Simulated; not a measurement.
A 72-atom cell of Cr on the Sn site in orthorhombic SnSe, charge +1, off equilibrium (a step of a relaxation). Level of theory: PBE-D3(BJ), PAW (plane waves to 420 eV). 2×2×2 shifted k-points, spin-polarised from a moment of 3 μB. The relaxation began from host sites, with small random moves.

```
72
Lattice="11.504 0.000 0.000 0.000 12.513 0.000 0.000 0.000 13.143" Properties=species:S:1:pos:R:3 pbc="T T T"
Cr     1.330     1.076     0.465
Sn     4.405     3.125     2.612
Sn     7.101     1.037     1.767
Sn    10.150     3.128     3.951
Se     1.637     3.088     2.257
Se     4.053     1.053     0.096
Se     7.390     3.135     4.265
Se     9.816     1.064     2.047
Sn     1.349     1.047     4.798
Sn     4.393     3.135     6.996
Sn     7.105     1.034     6.148
Sn    10.149     3.127     8.350
Se     1.641     3.131     6.691
Se     4.102     1.047     4.492
Se     7.395     3.120     8.648
Se     9.868     1.036     6.463
Sn     1.359     1.035     9.182
Sn     4.404     3.130    11.370
Sn     7.103     1.036    10.528
Sn    10.182     3.178    12.725
Se     1.691     3.104    11.089
Se     4.102     1.040     8.873
Se     7.401     3.124    13.030
Se     9.865     1.051    10.839
Sn     1.359     5.215     0.413
Sn     4.389     7.296     2.608
Sn     7.099     5.214     1.765
Sn    10.148     7.307     3.956
Se     1.650     7.295     2.304
Se     4.109     5.220     0.104
Se     7.401     7.300     4.276
Se     9.870     5.214     2.075
Sn     1.359     5.214     4.811
Sn     4.389     7.304     6.994
Sn     7.104     5.205     6.150
Sn    10.149     7.296     8.332
Se     1.650     7.297     6.680
Se     4.101     5.214     4.492
Se     7.391     7.298     8.642
Se     9.868     5.217     6.455
Sn     1.359     5.221     9.180
Sn     4.394     7.291    11.372
Sn     7.103     5.221    10.528
Sn    10.148     7.294    12.714
Se     1.635     7.297    11.058
Se     4.102     5.218     8.874
Se     7.401     7.300    13.037
Se     9.865     5.217    10.834
Sn     1.361     9.385     0.414
Sn     4.394    11.462     2.609
Sn     7.102     9.389     1.775
Sn    10.148    11.473     3.951
Se     1.654    11.527     2.317
Se     4.106     9.380     0.105
Se     7.386    11.472     4.274
Se     9.869     9.381     2.075
Sn     1.351     9.391     4.806
Sn     4.398    11.476     7.000
Sn     7.101     9.378     6.151
Sn    10.155    11.476     8.342
Se     1.636    11.463     6.684
Se     4.102     9.387     4.495
Se     7.390    11.462     8.649
Se     9.871     9.386     6.458
Sn     1.357     9.386     9.175
Sn     4.403    11.467    11.368
Sn     7.109     9.393    10.527
Sn    10.131    11.526    12.709
Se     1.643    11.415    11.039
Se     4.114     9.384     8.881
Se     7.391    11.476    13.038
Se     9.853     9.384    10.841
```

Question: Which atoms (counted from 1) feel the largest forces, and how much energy is released by the end of this relaxation?

Answer: 
```tsv
atom	Fx	Fy	Fz	size (eV/Å)
Cr1	1.10	0.01	0.65	1.28
Se6	-1.04	-0.06	0.04	1.04
Se53	-0.29	0.50	-0.76	0.96
Se5	-0.17	-0.59	-0.56	0.83
Se69	-0.01	0.54	0.41	0.68
Se21	-0.29	-0.33	0.29	0.52
```
Relaxation lowers the energy by 1.01 eV.
